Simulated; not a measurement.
TlBiS2: axis ratio against pressure

TlBiS2 (R-3m, 27.856 Å³/atom and stress up to 0.01 GPa in the relaxed cell, c along z) under hydrostatic pressure, with the cell free. PBE in a plane-wave DFT program (PAW, default set), 420 eV, 9×9×9 Γ-centred mesh, Fermi-Dirac smearing 0.05 eV; ions are relaxed, or left where forces stay under 0.02 eV/Å, within the symmetry of each cell.

Here P stands for pressure and y for c/a.

| pressure (GPa) | c/a |
|---|---|
| -2.0 | 5.418 |
| -1.0 | 5.394 |
| 0.0 | 5.372 |
| 0.9 | 5.359 |
| 2.1 | ? |

### Question
Fit y against P with a straight line, and predict the withheld value at P = 2.1.

### Answer
Means: P -0.52500, y 5.3857. About the means, the sum of products is -0.096825 and the sum of squares of P is 4.7075; the slope is their ratio. Least squares gives y = 5.3750 - 0.02057·P. Residuals (row less fit): 0.0019, -0.0016, -0.0030, 0.0025; standard error 0.0033 (degrees of freedom: 2). At the withheld row, y = 5.3750 - 0.02057 × 2.1 = 5.3318. The calculation gives 5.340, 0.0082 above the prediction (10.5 % of the range of y in the table). The row lies outside the fitted rows, so this is an extrapolation. From the scatter of the fitted rows alone, a prediction at this place has a standard error of 0.0054, so the miss is 1.5 times that.

The start is a measured cell from the literature; how it stands against other phases or cation orders wasn't checked. Spin-orbit coupling is left out, which can shift these values for the heavy elements here. Other structures, which can take over under pressure, weren't tried. Rows are the converged runs of the series near zero and its far end, less any whose ions stayed unrelaxed beside relaxed ones; series whose fitted rows scatter by over a few per cent of the range, as at a crossing or softening among them, aren't shown in this form. Most that stay on the fit to the last digits aren't either.
